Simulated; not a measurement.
This concerns the reaction energy. Reaction: TiO2 (rutile) + SrO (rock salt) → SrTiO3 (cubic perovskite). A negative value means that the right-hand side lies lower.

SrTiO3 (cubic perovskite, Pm-3m), 5 atoms in the cell; spin state with PBE: run without spin, k-point mesh 10×10×10 on the run's own vectors.
```
CELL_PARAMETERS angstrom
      3.93642     0.00000     0.00000
      0.00000     3.93642     0.00000
      0.00000     0.00000     3.93642
ATOMIC_POSITIONS crystal
  Sr 0.00000 0.00000 0.00000
  Ti 0.50000 0.50000 0.50000
  O  0.50000 0.00000 0.50000
  O  0.00000 0.50000 0.50000
  O  0.50000 0.50000 0.00000
```

TiO2 (rutile, P4₂/mnm), 6 atoms in the cell; spin state with PBE: run without spin, k-point mesh 12×8×8 on the run's own vectors.
```cif
data_O4Ti2
_chemical_formula_sum 'Ti2 O4'
_space_group_name_H-M_alt 'P 1'
_space_group_IT_number 1
_cell_length_a 2.96385
_cell_length_b 4.64333
_cell_length_c 4.64333
_cell_angle_alpha 90.000
_cell_angle_beta 90.000
_cell_angle_gamma 90.000
loop_
_space_group_symop_operation_xyz
  'x, y, z'
loop_
_atom_site_label
_atom_site_type_symbol
_atom_site_fract_x
_atom_site_fract_y
_atom_site_fract_z
_atom_site_occupancy
Ti1 Ti 0.00000 0.50000 0.50000 1
Ti2 Ti 0.50000 0.00000 0.00000 1
O1 O 0.50000 0.69487 0.69487 1
O2 O 0.50000 0.30513 0.30513 1
O3 O 0.00000 0.80513 0.19487 1
O4 O 0.00000 0.19487 0.80513 1
```

SrO (rock salt, Fm-3m), 2 atoms in the cell, k-point mesh 12×12×12 on the run's own vectors.
```
SrO
1.0
    0.00000     2.59745     2.59745
    2.59745     0.00000     2.59745
    2.59745     2.59745     0.00000
Sr O
1 1
Cartesian
  2.59745   2.59745   2.59745
  0.00000   0.00000   0.00000
```

Plane-wave PAW calculations with the program, its default PAW set, cutoff 420 eV, 500 eV for r2SCAN. The structures are at rest with PBE; other levels are single points on them, but for the rows marked own geometry. HSE06 runs on coarser k-point meshes, mended by the PBE difference between the two meshes. Neutral cells; Fermi-Dirac smearing of at most 0.05 eV in the solids, energies taken to zero width. The lattices are those relaxed with PBE, so at other levels the solids can be strained, which adds to the spread. A dispersion term (D3(BJ), or D4 for r2SCAN) was computed beside these levels and is taken off wherever the name lacks it. Static lattices, no vibrational contributions. Cells are local rest points, mostly with their start's symmetry.

Q: Predict the value from r2SCAN.

A: -1.38 eV, for TiO2 (rutile) + SrO (rock salt) → SrTiO3 (cubic perovskite).

Q: How does the value move with the functional?

A: 
| Level | value (eV) | less r2SCAN |
|---|---|---|
| PBE+D3(BJ) | -1.30 | 0.08 |
| r2SCAN+D4 | -1.38 | 0.00 |
| HSE06+D3(BJ) | -1.45 | -0.07 |
| r2SCAN (own geometry) | -1.38 | 0.00 |

The levels span 0.15 eV, from HSE06+D3(BJ) (-1.45) to PBE+D3(BJ) (-1.30).
